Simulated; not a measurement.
**Habitual settings against a tight run: a (001) slab of CsPbBr3 (cut from a parent of space group no. 221; 10 atoms in the cell)**

Self-consistent single point.

```xyz
10
Lattice="5.9486 0.0000 0.0000 0.0000 5.9486 0.0000 0.0000 0.0000 20.9229" Properties=species:S:1:pos:R:3 pbc="T T T"
Cs     0.0992    -0.0241     8.9838
Cs    -0.0031     0.0423    14.9123
Pb     2.9903     2.9533     5.9984
Pb     2.9773     2.9497    11.9488
Br     2.9593     2.9622     8.9976
Br    -0.0716     2.9605     5.9589
Br     2.9825     0.0765     5.9835
Br     2.9277     2.9360    14.9304
Br     0.0087     3.0217    11.9311
Br     2.9755    -0.0323    11.9955
```

Method: PBE, PAW files (plane waves).

Base settings: basis.ecutwfc = 420 eV; kpoints.mp_grid.grid = 3 3 1; hamiltonian.xc = pbe; hamiltonian.pseudopotentials = {kind: paw} (the program's default PAW files); scf.occupations.method = fermi_dirac; scf.occupations.width = 0.1 eV.

Tight run (finer mesh or higher cutoff; not a proven limit): basis.ecutwfc: 420 eV → 590 eV; kpoints.mp_grid.grid: 3 3 1 → 5 5 1; scf.convergence.dr2_threshold: default (1e-07 eV) → 1e-09 eV. It gave gap on the k-point mesh 2.56 eV; pressure averaged over the cell with its vacuum -0.04 GPa; largest force (vector length) 0.650 eV/Å.

Quick runs, as changes from the base:
- A: the base itself
- B: kpoints.mp_grid.grid: 3 3 1 → 4 4 1; scf.occupations.method: fermi_dirac → cold; scf.occupations.width: 0.1 eV → 0.136 eV
- C: basis.ecutwfc: 420 eV → 210 eV; kpoints.mp_grid.grid: 3 3 1 → 2 2 1; scf.occupations.method: fermi_dirac → methfessel_paxton; scf.occupations.width: 0.1 eV → 0.136 eV

Gaps are read on each run's own mesh, which may miss the band edges. The tight run's 5 5 1 mesh does miss them: the even meshes of B and C find smaller gaps. The gap column thus shows mainly which k-points each mesh holds, and the tight run's gap is no reference for the true one.

The count of work is k-points × plane waves × bands × iterations; it is no time. 

The starting cell comes from a database of computed structures (which also holds hypothetical and non-ambient phases and stackings), without a prior relaxation at this level. The slab is cut from that crystal, and its faces are unrelaxed. Its atoms were displaced at random. Spin-orbit coupling is off. Spin polarisation is off, though cut faces can carry moments; a gap of a slab can lie between surface states. The two faces of this cut differ, and no dipole correction was used.

| run | energy less tight (meV/atom) | largest miss in a force vector (eV/Å) | gap on the mesh less tight (eV) | count of work / tight |
|---|---|---|---|---|
| A | -13.1 | 0.040 | 0.495 | 0.18 |
| B | 5.4 | 0.026 | -0.450 | 0.37 |
| C | 1139.3 | 0.155 | -0.343 | 0.052 |

Among the runs at the tight run's level, the energy misses run from 5.4 to 1139.3 meV/atom.

Left out of this page: 3 runs of the series outside the window shown, repeating another row's setting, or not comparable.

Keys are those of the program.
